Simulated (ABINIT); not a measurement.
ABINIT run on SrSi (Cm, 4 atoms in the cell): self-consistent single point.

Method: PBEsol, norm-conserving pseudopotentials (PseudoDojo nc-sr-04 PBEsol standard) (plane waves; ABINIT).

```
CELL_PARAMETERS angstrom
      2.42164    -5.67650     0.00000
      2.42164     5.67650     0.00000
      0.00000     0.00000     4.06799
ATOMIC_POSITIONS crystal
  Sr 0.36129 0.63871 0.26229
  Sr 0.63871 0.36129 0.75000
  Si 0.06371 0.93629 0.25000
  Si 0.93629 0.06371 0.75000
```

Reference input (self-consistent single point, DFT, PBEsol, plane waves, norm-conserving pseudopotentials (PseudoDojo nc-sr-04 PBEsol standard)): pseudos = [Sr.upf, Si.upf]; ecut = 34 Ha; occopt = 3; tsmear = 0.1 eV; ngkpt = 4 4 4; nshiftk = 1; shiftk = 0 0 0; potentials = PseudoDojo nc-sr-04 PBEsol standard; nband = 19; kptopt = 1; nstep = 80; tolvrs = 1e-12. This run's input differs from it in these lines:

```diff
@@ -21,3 +21,3 @@
 tsmear 0.1 eV
-nband 19
+nband 14
 kptopt 1
```

Log, with long lists cut:

```
--- !BeginCycle
solver: {iscf: 7, nstep: 80, nline: 4, wfoptalg: 0, }
tolerances: {tolvrs: 1.00E-12, }
...

     iter   Etot(hartree)      deltaE(h)  residm     vres2
 ETOT  1  -76.838099324588    -7.684E+01 3.463E-02 6.455E+02
 ETOT  2  -76.933599198218    -9.550E-02 4.774E-03 1.346E+01
 ETOT  3  -76.934975288495    -1.376E-03 6.126E-04 1.771E+00
 ETOT  4  -76.935191138916    -2.159E-04 2.180E-04 3.459E-01
 ETOT  5  -76.935260826653    -6.969E-05 5.866E-05 1.580E-02
   [... 71 lines left out ...]
 ETOT 77  -76.935333583084    -7.433E-10 2.293E-09 1.116E-08
 ETOT 78  -76.935333583749    -6.646E-10 6.895E-09 2.432E-09
 ETOT 79  -76.935333584338    -5.891E-10 1.817E-09 3.917E-09
 ETOT 80  -76.935333584865    -5.269E-10 5.521E-09 2.267E-08

 Cartesian components of stress tensor (hartree/bohr^3)
  sigma(1 1)=  7.07996583E-05  sigma(3 2)=  5.10950397E-06
  sigma(2 2)=  8.92818789E-05  sigma(3 1)=  0.00000000E+00
  sigma(3 3)=  4.54148353E-05  sigma(2 1)=  0.00000000E+00
 scprqt:  WARNING -
  nstep=   80 was not enough SCF cycles to converge;
  potential residual=  2.267E-08 exceeds tolvrs=  1.000E-12

 ----iterations are completed or convergence reached----

 reduced coordinates (array xred) for    4 atoms
       0.361290001576      0.638710002792      0.262291001144
       0.638710002792      0.361290001576      0.750000003282
   [... lines left out ...]
 Fermi (or HOMO) energy (eV) =   9.03552   Average Vxc (eV)=  -9.21302
   [... lines left out ...]
 prteigrs : prtvol=0 or 1, do not print more k-points.

--- !EnergyTerms
kinetic             :  2.13688084537996E+01
hartree             :  1.19150331295835E+01
xc                  : -1.96909304762045E+01
Ewald energy        : -5.41704722843653E+01
psp_core            :  1.50838550630230E+00
local_psp           : -4.93163479409945E+01
non_local_psp       :  1.14501900270138E+01
internal            : -7.69353335848650E+01
'-kT*entropy'       : -1.30944505339897E-14
total_energy        : -7.69353335848650E+01
total_energy_eV     : -2.09351689457491E+03
band_energy         : -8.21355646978135E+00
...

-Cartesian components of stress tensor (GPa)         [Pressure= -2.0153E+00 GPa]
- sigma(1 1)=  2.08299751E+00  sigma(3 2)=  1.50326772E-01
- sigma(2 2)=  2.62676312E+00  sigma(3 1)=  0.00000000E+00
- sigma(3 3)=  1.33615036E+00  sigma(2 1)=  0.00000000E+00

 Calculation completed.
```

The run ended unconverged after 80 iterations. Its 14 bands hold exactly the 28 valence electrons, so every band is forced full at every k-point and the smearing can't act. With 19 bands the same cell has partly filled bands, converges in 12 iterations and puts the Fermi energy at 6.18 eV. The Fermi energy, zero entropy term, total energy and stress in this log are therefore artefacts of too few bands. 

The starting cell comes from a database of computed structures (which also holds hypothetical and non-ambient phases and stackings), without a prior relaxation at this level. Its lattice was rescaled by up to half a per cent. One atom was moved a little off its site on purpose.

Cost on one core of a shared machine: roughly 10 min.
